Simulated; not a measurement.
Start of a relaxation of bcc Mo (0 0 1) on polar orthorhombic HfO2 (1 0 0), one O vacancy in the substrate about 2 Å from each interface (film strained to the substrate, started from cuts of the bulks and a machine-learned relaxation; slabs Hf20O42 and Mo30, which can lie off the formulas), prepared with a machine-learned potential:

```
CELL_PARAMETERS angstrom
      7.19152     0.00000    -0.03312
     -0.04545     7.19138    -0.03280
      2.29853    -3.11340    24.54947
ATOMIC_POSITIONS crystal
  Hf 0.21518 0.07093 0.09161
  Hf 0.74115 0.55629 0.09175
  Hf 0.47231 0.83760 0.19644
  Hf 0.95344 0.33892 0.18924
  Hf 0.70640 0.01375 0.08294
  Hf 0.22446 0.51684 0.08393
  Hf 0.43611 0.32970 0.20452
  Hf 0.94113 0.83403 0.20462
  O  0.03746 0.05486 0.16696
  O  0.54147 0.55692 0.16989
  O  0.79929 0.28175 0.11473
  O  0.70697 0.26034 0.22583
  O  0.21105 0.76584 0.22308
  O  0.49296 0.49129 0.06617
  O  0.99146 0.95549 0.05907
  O  0.46167 0.02543 0.04568
  O  0.00886 0.56679 0.03825
  O  0.17967 0.26834 0.04331
  O  0.71527 0.74982 0.03681
  O  0.23532 0.33442 0.14324
  O  0.73244 0.83368 0.14219
  O  0.45181 0.05639 0.15061
  O  0.98047 0.58378 0.14911
  Hf 0.17198 0.14656 0.31334
  Hf 0.67319 0.64246 0.31418
  Hf 0.39972 0.93393 0.40410
  Hf 0.89994 0.43928 0.40686
  Hf 0.66329 0.12342 0.30020
  Hf 0.15868 0.61890 0.29803
  Hf 0.37968 0.42558 0.42477
  Hf 0.90182 0.92621 0.42392
  O  0.97184 0.14987 0.38393
  O  0.47661 0.64277 0.38591
  O  0.23934 0.87651 0.33418
  O  0.73971 0.37860 0.33679
  O  0.65094 0.38296 0.45267
  O  0.15854 0.87544 0.44557
  O  0.44395 0.54258 0.27510
  O  0.94631 0.03896 0.27574
  O  0.41554 0.09688 0.25894
  O  0.91217 0.59496 0.25680
  O  0.16393 0.33967 0.24622
  O  0.67036 0.84220 0.24876
  O  0.16495 0.42366 0.35251
  O  0.66450 0.91953 0.35237
  O  0.41730 0.18411 0.36500
  O  0.91802 0.68017 0.36453
  Hf 0.15355 0.15579 0.53113
  Hf 0.61024 0.73486 0.52027
  Hf 0.60731 0.19318 0.51385
  Hf 0.06560 0.63626 0.52899
  O  0.13686 0.90546 0.56021
  O  0.36806 0.61497 0.50077
  O  0.89578 0.11936 0.49662
  O  0.36177 0.16940 0.46734
  O  0.86070 0.68512 0.47107
  O  0.10886 0.43318 0.45828
  O  0.61539 0.92974 0.45903
  O  0.03587 0.39649 0.56701
  O  0.58772 0.98506 0.56416
  O  0.39342 0.29750 0.56426
  O  0.79248 0.66251 0.57058
  Mo 0.63862 0.44635 0.71063
  Mo 0.83537 0.05359 0.70956
  Mo 0.23794 0.24821 0.71049
  Mo 0.43629 0.84559 0.70976
  Mo 0.04394 0.65192 0.71152
  Mo 0.55241 0.11234 0.64997
  Mo 0.75541 0.71915 0.65600
  Mo 0.14800 0.92602 0.65180
  Mo 0.36301 0.50820 0.65365
  Mo 0.95664 0.33709 0.65176
  Mo 0.60233 0.50931 0.83692
  Mo 0.80542 0.10930 0.83622
  Mo 0.20191 0.30917 0.83839
  Mo 0.40337 0.90679 0.83763
  Mo 0.00591 0.71022 0.83823
  Mo 0.52015 0.17892 0.77495
  Mo 0.72166 0.78237 0.77515
  Mo 0.12278 0.98137 0.77496
  Mo 0.32225 0.58006 0.77566
  Mo 0.92235 0.38042 0.77468
  Mo 0.55052 0.55736 0.95536
  Mo 0.77233 0.16954 0.95267
  Mo 0.13236 0.34869 0.96567
  Mo 0.40648 0.96573 0.95972
  Mo 0.95617 0.76974 0.98155
  Mo 0.47955 0.23967 0.90104
  Mo 0.69418 0.83217 0.90025
  Mo 0.08917 0.03114 0.90210
  Mo 0.27905 0.63871 0.90394
  Mo 0.88304 0.44556 0.90063
```

All values below come from PBE (plane waves to 420 eV, PAW). Scalar-relativistic, without spin–orbit coupling; the runs are not spin-polarised. Its k-point mesh 4×4×1, Fermi–Dirac width 0.05 eV.

Held fixed: cell quantities a, b, gamma; free forces relaxed under 0.04 eV/Å.

Task: What does it relax into, and how much energy is released?

Result: The energy falls by 4.438 eV, and the end has space group P1.

```
CELL_PARAMETERS angstrom
      7.19120     0.00059     0.07554
     -0.04541     7.19131    -0.04566
      2.66718    -3.15680    24.13425
ATOMIC_POSITIONS crystal
  Hf 0.24671 0.01917 0.08562
  Hf 0.80878 0.52787 0.08422
  Hf 0.46472 0.80092 0.18875
  Hf 0.95599 0.30180 0.18556
  Hf 0.73491 0.98791 0.08082
  Hf 0.32075 0.46891 0.07738
  Hf 0.42905 0.29805 0.19992
  Hf 0.93623 0.80456 0.20174
  O  0.04127 0.01650 0.16007
  O  0.49827 0.52343 0.15061
  O  0.81198 0.25694 0.11049
  O  0.69898 0.24099 0.22232
  O  0.20359 0.75013 0.22328
  O  0.59057 0.40855 0.03742
  O  0.01291 0.93036 0.05132
  O  0.52283 0.03322 0.03692
  O  0.07436 0.53359 0.04751
  O  0.24096 0.21714 0.02894
  O  0.74269 0.72204 0.02911
  O  0.24188 0.28662 0.13454
  O  0.74434 0.79192 0.13697
  O  0.46806 0.03024 0.14702
  O  0.97332 0.54831 0.15281
  Hf 0.15376 0.12084 0.31273
  Hf 0.65393 0.62761 0.31163
  Hf 0.36388 0.91586 0.41038
  Hf 0.86942 0.42102 0.40657
  Hf 0.64598 0.10421 0.29875
  Hf 0.14732 0.60021 0.29676
  Hf 0.35521 0.41308 0.42445
  Hf 0.84671 0.90818 0.42329
  O  0.94361 0.13040 0.38512
  O  0.44218 0.63159 0.38384
  O  0.21644 0.85597 0.33710
  O  0.70904 0.36214 0.33576
  O  0.61881 0.34527 0.44757
  O  0.10667 0.88046 0.45521
  O  0.43670 0.52323 0.26839
  O  0.92925 0.02264 0.27377
  O  0.40426 0.08069 0.25874
  O  0.90342 0.57734 0.25908
  O  0.15795 0.31552 0.24212
  O  0.65667 0.81603 0.24472
  O  0.14465 0.39920 0.34996
  O  0.64321 0.90377 0.35380
  O  0.38391 0.15701 0.37082
  O  0.89455 0.66363 0.36641
  Hf 0.07774 0.13888 0.53302
  Hf 0.57247 0.73802 0.53272
  Hf 0.56797 0.21817 0.52118
  Hf 0.04948 0.64739 0.52311
  O  0.14063 0.90357 0.56475
  O  0.34381 0.62255 0.49596
  O  0.83740 0.12169 0.50036
  O  0.31977 0.18291 0.48518
  O  0.80966 0.66297 0.47360
  O  0.07917 0.42608 0.45685
  O  0.57346 0.91987 0.46328
  O  0.04736 0.41555 0.56685
  O  0.52495 0.01263 0.57170
  O  0.53046 0.47585 0.56605
  O  0.80799 0.73737 0.57453
  Mo 0.66485 0.47574 0.71125
  Mo 0.86304 0.08397 0.71088
  Mo 0.26316 0.27934 0.70975
  Mo 0.46299 0.87418 0.71060
  Mo 0.06739 0.68013 0.71051
  Mo 0.56380 0.12575 0.65233
  Mo 0.79210 0.76077 0.65610
  Mo 0.16472 0.96218 0.64770
  Mo 0.41611 0.52873 0.64924
  Mo 0.99753 0.37279 0.65053
  Mo 0.61268 0.53790 0.84184
  Mo 0.81157 0.13915 0.84135
  Mo 0.20828 0.33938 0.84067
  Mo 0.40905 0.93637 0.84075
  Mo 0.01304 0.73845 0.84154
  Mo 0.53394 0.20834 0.77893
  Mo 0.73683 0.80952 0.78029
  Mo 0.13431 0.00861 0.77800
  Mo 0.33693 0.60893 0.77903
  Mo 0.93772 0.41218 0.77920
  Mo 0.55757 0.59046 0.97268
  Mo 0.72388 0.20473 0.97018
  Mo 0.16432 0.38977 0.96838
  Mo 0.37273 0.00196 0.96581
  Mo 0.96615 0.81057 0.96977
  Mo 0.48496 0.26677 0.90531
  Mo 0.69187 0.86783 0.90691
  Mo 0.07560 0.06916 0.90750
  Mo 0.28474 0.67164 0.90986
  Mo 0.88608 0.46819 0.90848
```
